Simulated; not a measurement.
The parent structure is Mg₂Sn (space group Fm-3m, No. 225; a = 6.664 Å; relaxed with 0.1 eV smearing).

The values are results of LDA, no SOC, not measurements.

Before the change:

```
Item        Value
--------  -------
Pressure  0.0 GPa
```

One thing is altered: every lattice vector is shortened by 2.50 %, atoms relaxed at fixed cell.

### Question
What happens to the valley order, energy relative to the base and pressure?

### Answer
The valley order (the lowest conduction-band minima on the path, energy above the VBM, named in the base's zone) is X along ⟨100⟩ 0.02 eV; L along ⟨111⟩ 1.06 eV, whereas in the base the minimum at X lies 0.11 eV below the VBM, so that the bands overlap; the energy grows by 22 meV/atom; the pressure goes from zero to 4.2 GPa.

The cells carry an imposed strain or load. Whether these cells are dynamically stable was not tested. The band overlap of the base is a failure of LDA, which underestimates gaps: real Mg₂Sn is a semiconductor.
